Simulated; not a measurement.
# PbO2: response to strain

Take PbO2 in the rutile structure (space group P4_2/mnm, No. 136; a = 5.082 Å, c = 3.444 Å) as the base. Axes: x, y, z lie along a, b, c of the conventional cell.

Strains are applied to the cell and any free atomic positions relax.

Method: PBE, no spin-orbit coupling.

Notes on the quantities. energy relative to the base: free energy F; pressure: mean of the normal stresses, compression positive.

```json
[
 {"case": "base", "volume per atom": "14.82 Å³", "energy relative to the base": "0 meV/atom", "pressure": "0.0 GPa"},
 {"case": "uniaxial strain ε_zz = −3.00 %", "volume per atom": "14.38 Å³", "energy relative to the base": "+11 meV/atom", "pressure": "4.8 GPa"},
 {"case": "uniaxial strain ε_zz = −2.40 %", "volume per atom": "14.47 Å³", "energy relative to the base": "+6.7 meV/atom", "pressure": "3.8 GPa"},
 {"case": "uniaxial strain ε_zz = −1.80 %", "volume per atom": "14.55 Å³", "energy relative to the base": "+3.7 meV/atom", "pressure": "2.8 GPa"},
 {"case": "uniaxial strain ε_zz = −1.20 %", "volume per atom": "14.64 Å³", "energy relative to the base": "+1.6 meV/atom", "pressure": "1.8 GPa"},
 {"case": "uniaxial strain ε_zz = −0.60 %", "volume per atom": "14.73 Å³", "energy relative to the base": "+0.4 meV/atom", "pressure": "0.9 GPa"}
]
```

Whether these cells are dynamically stable was not tested. All final runs are without spin polarisation.
